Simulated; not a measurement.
The parent structure is Rh in the fcc (Cu type) structure (space group Fm-3m, No. 225; a = 3.832 Å; relaxed with 0.1 eV smearing). Axes: x, y, z lie along the cube axes.

Perturbation: biaxial strain −1.13 %, plane normal [001], relaxed out of plane (Cartesian); in-plane vectors clamped, the third vector and the atoms free.

Levels (PAW, earlier PAW set): PBE (420 eV, spin-orbit coupling left out); r2SCAN (500 eV, spin-orbit coupling left out).

The geometry is relaxed with PBE.

```
Property       Result
------------  -------
PBE pressure  3.4 GPa
```

Q: What does r2SCAN give at this geometry for the pressure?

A: The pressure drops by 6.4 GPa (3.4 GPa → -3.0 GPa).

Single points use the geometry relaxed with PBE. Their cutoffs differ, which shifts pressures a little. No phonon test of stability was made. The final runs are not spin-polarised.
